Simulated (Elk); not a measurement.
**Several settings converged on CdSe (R3m, 2 atoms in the cell)**

```
CdSe
1.0
    0.00000     3.04013     3.04013
    3.04013     0.00000     3.04013
    3.04013     3.04013     0.00000
Cd Se
1 1
Direct
  0.00475   0.00475   0.00475
  0.25000   0.25000   0.25000
```

Base method: LDA (PW92), all-electron FP-LAPW, Elk's shipped species files, default APW+lo basis (Elk).

Base settings: swidth = 0.000367493 Ha; ngridk = 3 3 3; rmtscf = 0.92; maxscl = 100.

Core times come from one kind of shared machine, to one figure; runs under 30 s give none.

**The k-point mesh**

The second cell is the first with its lattice scaled by 0.98.

Only quantities that move along the ladder and can be compared are tabulated.

```csv
ngridk,free energy less the last step's (meV/atom),energy of the compressed cell less the first (meV/atom),core time / last (rough)
2 2 2,594.67,55.73,–
3 3 3,107.41,7.97,–
4 4 4,27.98,-9.41,–
5 5 5,14.24,-7.14,–
6 6 6,-1.26,-0.70,–
7 7 7,-1.36,-0.38,–
8 8 8,-2.39,-2.92,0.7
9 9 9,-1.36,-2.68,0.6
10 10 10,0.00,-4.41,1
```

Coarsest ngridk that holds the energy of the compressed cell less the first within 2 meV/atom: not settled: the last two steps still differ by 1.7 meV/atom, over half the tolerance, so the ladder does not show it.

Coarsest ngridk that holds the free energy within 5 meV/atom of the last step, with all finer ones: 6 6 6; the step before is off by 14 meV/atom.

From 6 6 6 on, both energies scatter by some meV/atom without shrinking steadily. In a semiconductor the error of the k-point mesh should fall off fast, so this scatter probably has another numerical source, and the last step is no exact reference.

**Shifted k-point meshes**

In this ladder: vkloff = 0.5 0.5 0.5.

Only quantities that move along the ladder and can be compared are tabulated.

```tsv
ngridk	free energy less the last step's (meV/atom)
2 2 2	7.78
3 3 3	-6.54
4 4 4	-5.45
5 5 5	1.10
6 6 6	-1.67
7 7 7	-0.30
8 8 8	1.44
9 9 9	-1.25
10 10 10	0.00
```

Coarsest ngridk that holds the free energy within 5 meV/atom of the last step, with all finer ones: 5 5 5 by the figures; the step before is off by 5.5 meV/atom. That is so near the tolerance that the scatter of the finer steps, also some meV/atom, could decide between the two.

**The width of Fermi-Dirac smearing**

The mesh stays at the base's, so the ladder's end is converged at best in this setting alone.

Only quantities that move along the ladder and can be compared are tabulated; the gap is left out on so coarse a mesh.

| swidth | free energy less the last step's (meV/atom) |
|---|---|
| 0.0367493 Ha | -432.01 |
| 0.0183747 Ha | -69.28 |
| 0.00734986 Ha | -11.35 |
| 0.00367493 Ha | -2.94 |
| 0.000734986 Ha | 0.00 |

Widest swidth that holds the free energy within 5 meV/atom: not settled: the last two steps still differ by 2.9 meV/atom, over half the tolerance, so the ladder does not show it.

On the base run: the starting cell has typed, rounded lattice constants, without a prior relaxation at this level. Its lattice was rescaled by up to half a per cent. One atom was moved a little off its zinc-blende site on purpose, which lowers the symmetry to R3m. Values depend on the basis (sphere radii, cutoffs, local orbitals), which need not be converged.
